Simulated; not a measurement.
Start of a relaxation of zinc-blende ZnS (0 0 1) on cubic SrTiO3 (0 0 1) (film strained to the substrate, started from cuts of the bulks and a machine-learned relaxation; slabs Sr3Ti4O11 and S6Zn5, which can lie off the formulas), prepared with a machine-learned potential:

```
CELL_PARAMETERS angstrom
      3.93679     0.00000    -0.12445
      0.00000     3.93679    -0.06275
      0.03429    -0.80692    29.61064
ATOMIC_POSITIONS crystal
  Sr 0.88751 0.96682 0.10010
  Ti 0.35921 0.43130 0.03759
  O  0.89722 0.47206 0.04065
  O  0.40036 0.97198 0.03974
  O  0.41320 0.49082 0.10375
  Sr 0.91923 0.02542 0.23678
  Ti 0.40475 0.49981 0.16969
  O  0.93166 0.51312 0.17039
  O  0.43685 0.01063 0.17015
  O  0.44688 0.53035 0.23651
  Sr 0.94219 0.08226 0.37336
  Ti 0.43035 0.55061 0.30367
  O  0.95705 0.54877 0.30258
  O  0.45928 0.04913 0.30272
  O  0.47213 0.56635 0.36920
  Ti 0.44487 0.61714 0.43578
  O  0.98482 0.58189 0.43248
  O  0.48104 0.08261 0.43321
  S  0.11783 0.15789 0.60308
  S  0.52645 0.62450 0.51968
  S  0.17025 0.22261 0.78013
  S  0.63871 0.68778 0.69140
  S  0.27310 0.40260 0.95128
  S  0.71770 0.76116 0.86850
  Zn 0.12665 0.67184 0.64548
  Zn 0.61776 0.13601 0.55598
  Zn 0.20353 0.73932 0.82604
  Zn 0.65655 0.20263 0.73583
  Zn 0.76160 0.26524 0.91594
```

These are PBE (plane waves to 420 eV, PAW) values and carry that method's errors. No spin–orbit coupling; the runs are not spin-polarised. Its k-point mesh 6×6×1, Fermi–Dirac width 0.05 eV.

Held fixed: cell quantities a, b, gamma; free forces relaxed under 0.04 eV/Å.

Question: What does it relax into, and how much energy is released?

Answer: The energy falls by 0.336 eV, and the end has space group P1.

```
CELL_PARAMETERS angstrom
      3.93417    -0.00138    -0.18999
     -0.00162     3.93594    -0.10339
     -0.44111    -1.10370    30.15837
ATOMIC_POSITIONS crystal
  Sr 0.84341 0.93317 0.10347
  Ti 0.30304 0.39285 0.04146
  O  0.83793 0.41821 0.04196
  O  0.33241 0.92254 0.04215
  O  0.36653 0.45149 0.10559
  Sr 0.90917 0.00987 0.23634
  Ti 0.37398 0.46717 0.17101
  O  0.89753 0.48267 0.17113
  O  0.39731 0.98220 0.17100
  O  0.42891 0.50890 0.23624
  Sr 0.97297 0.08649 0.36927
  Ti 0.43762 0.55283 0.30171
  O  0.96055 0.53527 0.30143
  O  0.46033 0.03558 0.30135
  O  0.49269 0.56618 0.36689
  Ti 0.49304 0.62845 0.43120
  O  0.02538 0.59901 0.43034
  O  0.51985 0.09362 0.43056
  S  0.11829 0.18019 0.60519
  S  0.57517 0.63745 0.51911
  S  0.20583 0.26580 0.77995
  S  0.66225 0.72265 0.69254
  S  0.29252 0.36008 0.95333
  S  0.74899 0.81000 0.86729
  Zn 0.14065 0.70081 0.64806
  Zn 0.59565 0.15619 0.55877
  Zn 0.22830 0.78738 0.82443
  Zn 0.68473 0.24371 0.73624
  Zn 0.77370 0.33188 0.91371
```
